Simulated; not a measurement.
What uniaxial strain ε_zz = +2.00 % does to HfN

Base system: HfN in the rock salt structure (space group Fm-3m, No. 225; a = 4.5482 Å; relaxed with 0.1 eV smearing). Axes: x, y, z lie along the cube axes.

It is then changed as follows: the cell is stretched by 2.00 % along z with no lateral relaxation, atoms relaxed at fixed cell.

Method: PBE, PAW, 420 eV (no spin-orbit coupling). k-mesh 22×22×22 (Γ-centred); smearing 0.1 eV (Fermi–Dirac).

```json
[
 {"quantity": "volume per atom", "base": "11.76 Å³", "changed": "12.00 Å³", "shift": "+0.24 Å³"},
 {"quantity": "space group", "base": "Fm-3m (No. 225)", "changed": "I4/mmm (No. 139)", "shift": "–"},
 {"quantity": "shortest interatomic distance", "base": "2.274 Å", "changed": "2.274 Å", "shift": "0.000 Å"},
 {"quantity": "energy relative to the base (free energy F)", "base": "0 meV/atom", "changed": "+7.7 meV/atom", "shift": "+7.7 meV/atom"},
 {"quantity": "pressure (mean of the normal stresses, compression positive)", "base": "0.0 GPa", "changed": "-4.8 GPa", "shift": "-4.8 GPa"},
 {"quantity": "band gap", "base": "zero", "changed": "zero", "shift": "–"},
 {"quantity": "stress (xx, yy, zz, yz, xz, xy; compression positive)", "base": "–", "changed": "(-2.1, -2.1, -10.1, 0.0, 0.0, 0.0) GPa", "shift": "–"}
]
```

Final structure:

```yaml
crystal:
  lattice:
    - [0.00000, 2.27408, 2.31957]
    - [2.27408, 0.00000, 2.31957]
    - [2.27408, 2.27408, 0.00000]
  atoms:
    - { symbol: Hf, position: [0.00000, 0.00000, 0.00000] }
    - { symbol: N, position: [0.50000, 0.50000, 0.50000] }
```

Stability against distortions was not tested. The final runs are not spin-polarised. An odd electron count without spin: HfN.
